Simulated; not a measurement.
## Ge: response to strain

Consider Ge in the diamond structure (space group Fd-3m, No. 227; a = 5.6744 Å). Axes: x, y, z lie along the cube axes.

Strains are applied to the cell and any free atomic positions relax; under biaxial strain the out-of-plane vector relaxes too.

Level of theory: r2SCAN (plane waves to 500 eV, PAW, without spin-orbit coupling).

Candidates:
(a) biaxial strain −0.42 %, plane normal [111], relaxed out of plane
(b) biaxial strain −2.08 %, plane normal [111], relaxed out of plane
(c) biaxial strain −2.50 %, plane normal [111], relaxed out of plane
(d) biaxial strain −1.67 %, plane normal [111], relaxed out of plane
(e) biaxial strain −1.25 %, plane normal [111], relaxed out of plane

Problem. Order them by out-of-plane strain, lowest first.

Solution. (a) biaxial strain −0.42 %, plane normal [111], relaxed out of plane (+0.14 %), (e) biaxial strain −1.25 %, plane normal [111], relaxed out of plane (+0.43 %), (d) biaxial strain −1.67 %, plane normal [111], relaxed out of plane (+0.58 %), (b) biaxial strain −2.08 %, plane normal [111], relaxed out of plane (+0.73 %), (c) biaxial strain −2.50 %, plane normal [111], relaxed out of plane (+0.89 %)

Whether these cells are dynamically stable was not tested.

The program is a quantum-chemistry and plane-wave code.
